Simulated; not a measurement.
**Several settings converged on YSi (Cmcm, 4 atoms in the cell)**

```yaml
crystal:
  lattice:
    - [2.13258, -5.25736, 0.00000]
    - [2.13258, 5.25736, 0.00000]
    - [0.00000, 0.00000, 3.81448]
  atoms:
    - { symbol: Y, position: [0.14063, 0.85937, 0.25000] }
    - { symbol: Y, position: [0.85937, 0.14063, 0.75000] }
    - { symbol: Si, position: [0.42448, 0.57552, 0.25000] }
    - { symbol: Si, position: [0.57552, 0.42448, 0.75000] }
```

Base method: LDA (PW92), default PAW files made with PBE (plane waves).

Base settings: basis.ecutwfc = 420 eV; kpoints.mp_grid.grid = 8 8 9; hamiltonian.xc = lda; hamiltonian.pseudopotentials = {kind: paw} (the program's default PAW files); scf.occupations.method = fermi_dirac; scf.occupations.width = 0.1 eV.

Core times come from one kind of shared machine, to one figure; runs under 30 s give none.

**Zone-centre phonons against the cutoff**

In this ladder: phonons.method = dfpt.

The mesh stays at the base's, so the ladder's end is converged at best in this setting alone.

Frequencies are those of the unrelaxed cell, without the LO-TO term of polar crystals.

Only quantities that move along the ladder and can be compared are tabulated.

```csv
basis.ecutwfc,highest zone-centre frequency (cm⁻¹),lowest optical frequency (cm⁻¹),core time / last (rough)
210 eV,349.3,145.8,–
250 eV,341.8,148.5,–
295 eV,337.0,145.5,0.3
355 eV,339.2,146.2,0.4
420 eV,339.1,146.2,0.6
505 eV,339.0,146.2,0.7
630 eV,339.0,146.2,1
```

Coarsest basis.ecutwfc that holds the lowest optical frequency within 2 cm⁻¹ of the last step, with all finer ones: 295 eV, at about 0.3 of the last step's time; the step before is off by 2.3 cm⁻¹.

Coarsest basis.ecutwfc that holds the highest zone-centre frequency within 1 cm⁻¹ of the last step, with all finer ones: 355 eV, at about 0.4 of the last step's time; the step before is off by 2.0 cm⁻¹.

**The force threshold of a relaxation**

On YSi (Cm, 4 atoms in the cell): one atom moved by 0.15 angstrom.

In this ladder: relax = atoms.

The mesh stays at the base's, so the ladder's end is converged at best in this setting alone.

Only quantities that move along the ladder and can be compared are tabulated.

```csv
relax.f_tol,largest force left (eV/Å),relaxation steps,core time / last (rough)
0.2 eV/Å,0.0183,3,0.5
0.1 eV/Å,0.0183,4,0.6
0.05 eV/Å,0.0183,4,0.6
0.03 eV/Å,0.0183,4,0.6
0.02 eV/Å,0.0183,4,0.6
0.01 eV/Å,0.0062,5,0.7
0.005 eV/Å,0.0002,6,0.9
0.002 eV/Å,0.0002,7,1.0
0.001 eV/Å,0.0002,7,1
```

Coarsest relax.f_tol that holds the largest force left within 0.01 eV/Å of the last step, with all finer ones: 0.01 eV/Å; the step before is off by 0.018 eV/Å.

On the base run: the starting cell comes from a database of computed structures (which also holds hypothetical and non-ambient phases and stackings), without a prior relaxation at this level. Its lattice was rescaled by up to half a per cent. In the base run, with a pressure of about -4 GPa the cell is away from its equilibrium volume at this level.

Keys are those of the program.
